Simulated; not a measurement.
Take HfC in the rock salt structure (space group Fm-3m, No. 225; a = 4.651 Å; relaxed with 0.1 eV smearing) as the base. Axes: x, y, z lie along the cube axes.

Calculations: PBE/PAW, scalar-relativistic without spin-orbit coupling.

Strains are applied to the cell and any free atomic positions relax; under biaxial strain the out-of-plane vector relaxes too.

One change was made to it. Results:

| quantity | base | after |
|---|---|---|
| energy relative to the base (free energy F) | 0 meV/atom | +11 meV/atom |
| pressure (mean of the normal stresses, compression positive) | 0.0 GPa | -5.4 GPa |

Q: Name the change that was made.
A. biaxial strain +1.67 %, plane normal [111], relaxed out of plane
B. biaxial strain −0.42 %, plane normal [111], relaxed out of plane
C. biaxial strain +0.42 %, plane normal [111], relaxed out of plane
D. biaxial strain −2.08 %, plane normal [111], relaxed out of plane

A: A, biaxial strain +1.67 %, plane normal [111], relaxed out of plane. For comparison, the energy relative to the base in the other runs: biaxial strain −2.08 %, plane normal [111], relaxed out of plane gives +18 meV/atom; biaxial strain +0.42 %, plane normal [111], relaxed out of plane gives +0.7 meV/atom; biaxial strain −0.42 %, plane normal [111], relaxed out of plane gives +0.7 meV/atom.

No phonon test of stability was made. The final runs are not spin-polarised.
